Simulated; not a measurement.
Start from Fe in the bcc (W type) structure (space group Im-3m, No. 229; a = 2.865 Å; ferromagnetic).

The other end (x = 1) is Zn in the bcc (W type) structure (space group Im-3m, No. 229; a model cell, its experimental status unchecked): 14.41 Å³/atom, gap zero; this end may not be an ambient phase.

Calculations: r2SCAN, no spin-orbit coupling.

Before the change:

```
Item                         Value
-------------------  -------------
Largest site moment        2.79 μB
Volume per atom           11.75 Å³
Magnetic state       ferromagnetic
```

Modification: a fraction x = 0.25 of the Fe sites is given to Zn, ordered in a cell of 4 atoms (starting symmetry P4/mmm) and fully relaxed.

Tabulated Pauling electronegativity and covalent radius: Fe 1.83, 1.32 Å; Zn 1.65, 1.22 Å.

Starting cell:

```xyz
4
Lattice="0.0000 -2.9174 0.0000 0.0000 0.0000 -2.9174 5.8348 0.0000 0.0000" Properties=species:S:1:pos:R:3 pbc="T T T"
Fe     0.0000     0.0000     0.0000
Zn     4.3761    -1.4587    -1.4587
Fe     2.9174     0.0000     0.0000
Fe     1.4587    -1.4587    -1.4587
```

### Question
Predict the new largest site moment, volume per atom and magnetic state.

### Answer
The largest site moment increases by 0.08 μB, from 2.79 μB to 2.87 μB; the volume per atom rises by 0.46 Å³ to 12.21 Å³; the magnetic state is still ferromagnetic.

The magnetic state is the one reached from the starting moments; the real material's order can differ, and small cells can't hold many antiferromagnetic ones. These are small ordered cells, not random alloys; other orderings at the same x differ. No phonon test of stability was made. This is not the structure that Zn has at room temperature and ambient pressure.
